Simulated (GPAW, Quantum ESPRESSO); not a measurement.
A GPAW input for a self-consistent single point of TiAl (P1, 2 atoms in the cell) (DFT LDA (Perdew-Wang 92), plane waves, GPAW PAW datasets LDA (gpaw-data 1.0.1)):

```python
from ase import Atoms
from ase.units import GPa
from gpaw import GPAW

atoms = Atoms(['Ti', 'Al'],
              cell=[[2.830000, 0.000000, 0.000000],
                    [0.000000, 2.830000, 0.000000],
                    [0.000000, 0.000000, 4.070000]],
              scaled_positions=[[0.003717, -0.015370, 0.011852],
                                [0.496283, 0.515370, 0.488148]],
              pbc=True)

calc = GPAW(mode={'name': 'pw', 'ecut': 800},
            xc='LDA',
            kpts={'size': (8, 8, 6), 'gamma': True},
            occupations={'name': 'fermi-dirac', 'width': 0.136},
            nbands=-10,
            convergence={'density': 1e-05, 'energy': 1e-05},
            symmetry={'symmorphic': False, 'tolerance': 0.0005},
            maxiter=120,
            txt='-')

atoms.calc = calc

energy = atoms.get_potential_energy()
print('Energy (eV):', round(energy, 6))
forces = atoms.get_forces()
print('Forces (eV/Ang):')
print(forces.round(5))
stress = atoms.get_stress()
print('Stress (GPa, Voigt):', (stress / GPa).round(4))
```

Question: Give the Quantum ESPRESSO input for the same structure, mesh, smearing and functional.

Answer: One input that does it (others would too):

```fortran
&control
    calculation = 'scf'
    prefix = 'TiAl'
    outdir = './work'
    pseudo_dir = './'
    tprnfor = .true.
    tstress = .true.
/
&system
    ibrav = 0
    nat = 2
    ntyp = 2
    ecutwfc = 50
    ecutrho = 400
    occupations = 'smearing'
    smearing = 'fermi-dirac'
    degauss = 0.0099958
/
&electrons
    conv_thr = 1.0d-9
    mixing_beta = 0.7
/
ATOMIC_SPECIES
Ti    47.8670  ti_lda_v1.4.uspp.F.UPF
Al    26.9815  al_lda_v1.uspp.F.UPF
ATOMIC_POSITIONS bohr
Ti    0.0198782370   -0.0821976062    0.0911559285
Al    2.6540842294    2.7561600726    3.7544367351
K_POINTS automatic
8 8 6  0 0 0
CELL_PARAMETERS bohr
   5.3479249327     0.0000000000     0.0000000000
   0.0000000000     5.3479249327     0.0000000000
   0.0000000000     0.0000000000     7.6911853272
```

Basis, cutoffs, solver keys and any potentials are the target program's own. This input uses DFT, LDA (PZ), plane waves, GBRV 1.5 ultrasoft (LDA) pseudopotentials. LDA parametrisations can differ slightly between programs.

The starting cell has typed, rounded lattice constants, without a prior relaxation at this level. Its atoms were displaced at random from the sites of space group no. 123.
